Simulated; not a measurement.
Cell and atoms of amorphous tellurium (Te64):

```yaml
crystal:
  lattice:
    - [12.73786, 0.00000, 0.00000]
    - [0.00000, 12.73786, 0.00000]
    - [0.00000, 0.00000, 12.73786]
  atoms:
    - { symbol: Te, position: [0.89567, 0.47925, 0.57274] }
    - { symbol: Te, position: [0.71383, 0.18746, 0.48661] }
    - { symbol: Te, position: [0.99241, 0.18712, 0.92015] }
    - { symbol: Te, position: [0.68147, 0.47903, 0.10304] }
    - { symbol: Te, position: [0.73247, 0.86263, 0.85914] }
    - { symbol: Te, position: [0.96499, 0.82396, 0.25104] }
    - { symbol: Te, position: [0.55999, 0.45731, 0.59117] }
    - { symbol: Te, position: [0.39903, 0.18828, 0.55174] }
    - { symbol: Te, position: [0.40706, 0.55473, 0.04406] }
    - { symbol: Te, position: [0.56856, 0.91179, 0.67888] }
    - { symbol: Te, position: [0.90584, 0.85462, 0.59508] }
    - { symbol: Te, position: [0.46082, 0.41821, 0.39241] }
    - { symbol: Te, position: [0.56152, 0.76329, 0.11383] }
    - { symbol: Te, position: [0.77836, 0.28763, 0.16128] }
    - { symbol: Te, position: [0.95896, 0.50478, 0.26113] }
    - { symbol: Te, position: [0.91381, 0.64738, 0.93163] }
    - { symbol: Te, position: [0.01726, 0.05287, 0.45542] }
    - { symbol: Te, position: [0.21818, 0.53255, 0.91163] }
    - { symbol: Te, position: [0.97553, 0.36810, 0.07205] }
    - { symbol: Te, position: [0.37515, 0.04648, 0.06818] }
    - { symbol: Te, position: [0.50819, 0.80404, 0.89358] }
    - { symbol: Te, position: [0.04049, 0.56359, 0.75756] }
    - { symbol: Te, position: [0.31635, 0.02899, 0.83928] }
    - { symbol: Te, position: [0.57658, 0.57652, 0.85544] }
    - { symbol: Te, position: [0.44557, 0.35133, 0.12147] }
    - { symbol: Te, position: [0.64292, 0.06845, 0.95952] }
    - { symbol: Te, position: [0.63229, 0.67110, 0.54387] }
    - { symbol: Te, position: [0.73899, 0.60413, 0.28300] }
    - { symbol: Te, position: [0.93070, 0.02896, 0.75072] }
    - { symbol: Te, position: [0.24872, 0.79140, 0.91837] }
    - { symbol: Te, position: [0.60548, 0.00072, 0.19827] }
    - { symbol: Te, position: [0.76526, 0.65607, 0.73913] }
    - { symbol: Te, position: [0.78001, 0.79632, 0.07095] }
    - { symbol: Te, position: [0.63491, 0.12621, 0.74259] }
    - { symbol: Te, position: [0.58399, 0.20582, 0.29497] }
    - { symbol: Te, position: [0.33164, 0.10703, 0.34597] }
    - { symbol: Te, position: [0.70328, 0.91074, 0.48848] }
    - { symbol: Te, position: [0.65192, 0.34458, 0.87310] }
    - { symbol: Te, position: [0.22497, 0.30947, 0.11083] }
    - { symbol: Te, position: [0.93703, 0.66774, 0.43970] }
    - { symbol: Te, position: [0.20620, 0.47233, 0.56890] }
    - { symbol: Te, position: [0.42628, 0.22780, 0.80056] }
    - { symbol: Te, position: [0.74980, 0.40065, 0.42000] }
    - { symbol: Te, position: [0.46702, 0.90405, 0.36657] }
    - { symbol: Te, position: [0.11630, 0.78263, 0.70387] }
    - { symbol: Te, position: [0.04610, 0.87729, 0.97364] }
    - { symbol: Te, position: [0.37404, 0.52654, 0.70634] }
    - { symbol: Te, position: [0.22812, 0.97649, 0.62183] }
    - { symbol: Te, position: [0.06583, 0.65035, 0.13007] }
    - { symbol: Te, position: [0.21885, 0.31070, 0.86811] }
    - { symbol: Te, position: [0.20565, 0.30771, 0.34412] }
    - { symbol: Te, position: [0.15513, 0.93700, 0.30978] }
    - { symbol: Te, position: [0.49023, 0.63439, 0.34750] }
    - { symbol: Te, position: [0.17877, 0.70135, 0.47593] }
    - { symbol: Te, position: [0.36848, 0.80486, 0.55696] }
    - { symbol: Te, position: [0.12600, 0.06538, 0.07704] }
    - { symbol: Te, position: [0.92669, 0.21056, 0.62118] }
    - { symbol: Te, position: [0.18572, 0.23876, 0.60293] }
    - { symbol: Te, position: [0.32263, 0.83106, 0.15270] }
    - { symbol: Te, position: [0.26613, 0.62443, 0.26140] }
    - { symbol: Te, position: [0.86082, 0.36781, 0.80890] }
    - { symbol: Te, position: [0.87921, 0.05514, 0.06380] }
    - { symbol: Te, position: [0.82704, 0.00952, 0.31147] }
    - { symbol: Te, position: [0.00508, 0.22876, 0.30441] }
```

Method: PBE-D3(BJ), scalar-relativistic without spin-orbit coupling, PAW (unnamed code default set, large-core Te) (plane waves to 420 eV). Pressure and energy of the neutral cell: sampling: a 2×2×2 Γ-centred mesh; Fermi-Dirac width 0.05 eV; no spin polarisation.

The cell was made by melting and quenching with the CHGNet potential and then relaxed with DFT. The hot cell was widened where its pressure passed 15 GPa and was brought back towards the set density. It is the lowest in DFT energy of 4 quenches. It is a model cell: composition and starting density were chosen by hand, and all elements were melted together. The geometry includes D3(BJ) dispersion. Its density started from a set value of 5.60 and ended at 6.56 g/cm³. Cooling (nominally 33 K/ps over its main leg) ran many orders faster than in experiment, which tends to leave more defects and strain. Values belong to this one cell and scatter from quench to quench. The volume was free in the relaxation, at fixed shape.

Problem. Give the pressure, the energy against reference phases and the spacing of the highest filled and lowest empty levels.

Solution. 
| Quantity | Result |
|---|---|
| Pressure on a 2×2×2 Γ-centred mesh | 0.15 GPa |
| Largest force and stress component on that mesh (the relaxation ran on one k-point at (1/4, 1/4, 1/4)) | 0.34 eV/Å and 0.4 GPa |
| Energy relative to trigonal Te (lowest mix at this level among the phases computed, not always the ambient ones) | 0.148 eV/atom |
| Gap on a 2×2×2 Γ-centred mesh (PBE) | none: the highest filled band overlaps the lowest empty one by 0.09 eV |

Problem. At PBE and the zone centre, how localised are the states just below and above the Fermi level (participation number: the atoms over which a state spreads)?

Solution. The highest filled state is spread over 41.8 atoms' worth, largest on Te53, with weights by element (charge in smoothed Voronoi cells) Te 1.00. The lowest empty state is spread over 33.8 atoms' worth, largest on Te29, with weights by element (charge in smoothed Voronoi cells) Te 1.00.

The levels at the Fermi energy are partly filled. A closed spacing in one fast-quenched cell at PBE doesn't show the material to be a metal.

Bonds are counted up to Te-Te 3.31 Å.
